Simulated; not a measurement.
## GaN: response to strain

Consider GaN in the wurtzite structure (space group P6_3mc, No. 186).

```yaml
crystal:
  lattice:
    - [3.21837, 0.00000, 0.00000]
    - [-1.60918, 2.78719, 0.00000]
    - [0.00000, 0.00000, 5.24320]
  atoms:
    - { symbol: Ga, position: [0.33333, 0.66667, 0.00014] }
    - { symbol: Ga, position: [0.66667, 0.33333, 0.50014] }
    - { symbol: N, position: [0.33333, 0.66667, 0.37686] }
    - { symbol: N, position: [0.66667, 0.33333, 0.87686] }
```

Cartesian axes are those of the cell as printed.

Strains are applied to the cell and any free atomic positions relax.

All numbers come from PBE (plane waves to 420 eV, PAW, no spin-orbit coupling).

Notes on the quantities. energy relative to the base: free energy F.

```json
[
 {"uniaxial strain ε_xx (%)": "0", "energy relative to the base (meV/atom)": "0.0"},
 {"uniaxial strain ε_xx (%)": "0.6", "energy relative to the base (meV/atom)": "0.4"},
 {"uniaxial strain ε_xx (%)": "1.2", "energy relative to the base (meV/atom)": "1.7"},
 {"uniaxial strain ε_xx (%)": "1.8", "energy relative to the base (meV/atom)": "?"},
 {"uniaxial strain ε_xx (%)": "2.4", "energy relative to the base (meV/atom)": "6.6"},
 {"uniaxial strain ε_xx (%)": "3", "energy relative to the base (meV/atom)": "10.2"}
]
```

**Question.** Fit ΔE = Aε² + Bε³ (ε in %) to the rows shown and predict the withheld row.

**Answer.** Least squares on the printed values gives A = 1.20 and B = -0.022 meV/atom (largest residual 0.0 meV/atom); this predicts 3.8 meV/atom, and the run gives 3.7 meV/atom, in agreement.

No phonon test of stability was made.

The program is a first-principles code.
